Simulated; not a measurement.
Take Ga₂O₃ in the corundum structure (space group R-3c, No. 167; a = 5.058 Å, c = 13.624 Å (hexagonal axes)) as the base. Axes: x lies along a and z along c of the hexagonal cell.

(Cell as relaxed with PBE.)

Levels (PAW, earlier PAW set): PBE (420 eV, without spin-orbit coupling); r2SCAN (500 eV, spin-orbit coupling left out).

Each level relaxes its own structure.

```csv
base,PBE,r2SCAN
volume per atom,10.06 Å³,9.64 Å³
lattice parameter a,5.058 Å,4.985 Å
band gap,2.41 eV,3.57 eV
```

Modification: the symmetric strain tensor [-0.0099 0.0008 0.0014; 0.0008 0.0022 -0.0014; 0.0014 -0.0014 -0.0263]; the atoms relax in the strained cell.

| quantity | PBE | r2SCAN |
|---|---|---|
| shortest interatomic distance | 1.925 Å | 1.899 Å |
| energy relative to the base (free energy F) | +9.8 meV/atom | +11 meV/atom |
| pressure (mean of the normal stresses, compression positive) | 7.02 GPa | 8.25 GPa |
| largest internal atomic displacement | 0.014 Å | 0.013 Å |

PBE's shortest interatomic distance lies 0.026 Å above r2SCAN's (1.4 %); PBE's energy relative to the base lies 1.2 meV/atom below r2SCAN's; PBE's pressure lies 1.236 GPa below r2SCAN's. Neither level is exact; r2SCAN is the comparison here, not a measurement.

Stability against distortions was not tested.
